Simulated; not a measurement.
Consider a (001) superlattice of 2 unit cells of CsPbCl3 and 1 of CsCaBr3 (both in the cubic perovskite type), in-plane lattice that of CsPbCl3; the cell holds Cs3Cl6Pb2Br3Ca1 (CsPbCl3 and CsCaBr3 held in this type, which need not be the stable form; untilted, as the cell's symmetry holds it, where a distortion can lie lower; ending in P4mm with a mean c/a of 1.00, so no longer cubic).

Computed with PBE (plane waves to 420 eV, PAW). No spin–orbit coupling; in lead halide perovskites it strongly lowers the conduction edge, which is made of Pb 6p states, so the gap with it would be much smaller. Its k-point mesh 4×4×2, Fermi–Dirac width 0.01 eV.

### Question
Predict its period and gap.

### Answer
* **period**: 17.24 Å
* **in-plane lattice vector**: 5.733 Å
* **strain of bulk CsCaBr3 held on this lattice, in plane and along the normal**: -0.64 %, then +0.19 %
* **PBE gap of the superlattice over the mesh and listed points off it**: 2.56 eV
